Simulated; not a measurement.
**Pd, response to strain**

The parent structure is Pd in the fcc (Cu type) structure (space group Fm-3m, No. 225; relaxed with 0.1 eV smearing).

```
Pd
1.0
    0.00000     1.93885     1.93885
    1.93885     0.00000     1.93885
    1.93885     1.93885     0.00000
Pd
1
Direct
  0.00000   0.00000   0.00000
```

Cartesian axes are those of the cell as printed.

Strains are applied to the cell and any free atomic positions relax.

The values are results of PBEsol/PAW, no spin-orbit coupling, not measurements.

Candidates:
(a) uniaxial strain ε_zz = +2.00 %
(b) uniaxial strain ε_zz = +1.50 %
(c) uniaxial strain ε_zz = +0.50 %
(d) uniaxial strain ε_zz = −3.00 %
(e) uniaxial strain ε_zz = +2.50 %

Notes on the quantities. energy relative to the base: free energy F.

Q: Order them by energy relative to the base, highest first.

A: (d) uniaxial strain ε_zz = −3.00 % (+11 meV/atom), (e) uniaxial strain ε_zz = +2.50 % (+6.7 meV/atom), (a) uniaxial strain ε_zz = +2.00 % (+4.3 meV/atom), (b) uniaxial strain ε_zz = +1.50 % (+2.5 meV/atom), (c) uniaxial strain ε_zz = +0.50 % (+0.3 meV/atom)…

Stability against distortions was not tested. The final runs are not spin-polarised. Pd lies near a magnetic instability that expansion can trigger; it was not tested.
